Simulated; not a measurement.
Re: 5 layers

Start from Re in the hcp (Mg type) structure (space group P6_3/mmc, No. 194; a = 2.775 Å, c = 4.483 Å). Axes: x lies along a and z along c of the hexagonal cell.

One thing is altered: a free-standing slab of 5 layers (5 atoms, 1 a layer) is cut normal to the z axis, with 15 Å of vacuum and the in-plane cell held at bulk.

Method: PBE, PAW, 420 eV (without spin-orbit coupling). Γ-centred 19×19×1 mesh, Fermi–Dirac width 0.05 eV, for the changed cell.

```json
[
 {"quantity": "layer's space group (with vacuum)", "base": "–", "changed": "P-6m2 (No. 187)", "shift": "–"},
 {"quantity": "shortest interatomic distance", "base": "2.755 Å", "changed": "2.667 Å", "shift": "-0.0886 Å"},
 {"quantity": "band gap", "base": "zero", "changed": "zero", "shift": "–"},
 {"quantity": "excess energy per area of both faces (slab less bulk energy over the cell's area: twice a surface energy) (uncertain by up to 0.1 J/m²)", "base": "–", "changed": "5.4 J/m²", "shift": "–"},
 {"quantity": "change of the spacing d23 from its bulk value of 2.241 Å", "base": "–", "changed": "+1.5 %", "shift": "–"}
]
```

Cost of the whole job for the changed cell (relaxation, final SCF and bands): about 2.4 core-minutes (a rough figure).

The excess energy carries the mismatch between the slab's and the bulk's meshes. Whether these cells are dynamically stable was not tested. All final runs are without spin polarisation.
